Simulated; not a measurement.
Start of a relaxation of zinc blende ZnSe, (110) cell, strained to InP (held in plane at the lattice of InP):

```yaml
crystal:
  lattice:
    - [4.21475, 0.00000, 0.00000]
    - [0.00000, 5.95575, 0.00000]
    - [0.00000, 0.00000, 3.95027]
  atoms:
    - { symbol: Zn, position: [0.00000, 0.00000, 0.00000] }
    - { symbol: Se, position: [0.50000, 0.25000, 0.00000] }
    - { symbol: Zn, position: [0.50000, 0.50000, 0.50000] }
    - { symbol: Se, position: [0.00000, 0.75000, 0.50000] }
```

The numbers are results of PBE (plane waves to 420 eV, PAW), not measurements. Spin–orbit coupling is left out. Its k-point mesh 7×5×8, Fermi–Dirac width 0.01 eV.

Held fixed: cell quantities a, b, angles; free forces relaxed under 0.01 eV/Å.

Problem. What does it relax into, and how much energy is released?

Solution. The energy falls by 0.010 eV, and the end has space group Imm2, which the start had and the run cannot lower.

```yaml
crystal:
  lattice:
    - [4.21475, 0.00000, 0.00000]
    - [0.00000, 5.95575, 0.00000]
    - [0.00000, 0.00000, 3.95762]
  atoms:
    - { symbol: Zn, position: [0.00000, 0.00388, 0.00000] }
    - { symbol: Se, position: [0.50000, 0.24612, 0.00000] }
    - { symbol: Zn, position: [0.50000, 0.50388, 0.50000] }
    - { symbol: Se, position: [0.00000, 0.74612, 0.50000] }
```
